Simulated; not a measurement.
Consider Ge in the diamond structure (space group Fd-3m, No. 227; a = 5.762 Å). Axes: x, y, z lie along the cube axes.

Method: PBE/PAW, no spin-orbit coupling.

Before the change:

```
Item               Result
---------------  --------
Volume per atom  23.91 Å³
```

One thing is altered: tensile biaxial strain of 2.50 % in the plane normal to [111], as in epitaxy on a mismatched substrate; the out-of-plane cell vector and the atoms relax.

Q: What does the calculation give for the volume per atom after the change?

A: The volume per atom increases by 0.99 Å³ to 24.90 Å³.

Q: Predict the new energy relative to the base.

A: The energy goes up by 13 meV/atom.

Stability against distortions was not tested.
